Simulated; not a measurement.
# Li2O: thickness series

Base system: Li2O in the anti-fluorite structure (space group Fm-3m, No. 225; a = 4.6261 Å). Axes: x, y, z lie along the cube axes.

Free-standing slabs (3 atom(s) a layer) normal to [111] with 15 Å of vacuum; in-plane cell held at bulk.

Levels (PAW): PBE (420 eV, no spin-orbit coupling); r2SCAN (500 eV, no SOC).

The base cell above is that of PBE; each level relaxes its own structures.

| case | shift of the gap caused by the change, PBE | shift of the gap caused by the change, r2SCAN |
|---|---|---|
| 1 layer | -2.36 eV | -2.70 eV |
| 2 layers | -2.10 eV | -2.42 eV |
| 3 layers | -2.02 eV | -2.34 eV |
| 4 layers | -1.99 eV | -2.32 eV |
| 5 layers | -1.98 eV | -2.32 eV |
| 6 layers | -1.98 eV | -2.31 eV |

PBE lies above r2SCAN in every row, by 0.32 eV to 0.34 eV. Near ties aside, they put the cases in the same order.

Stability against distortions was not tested.
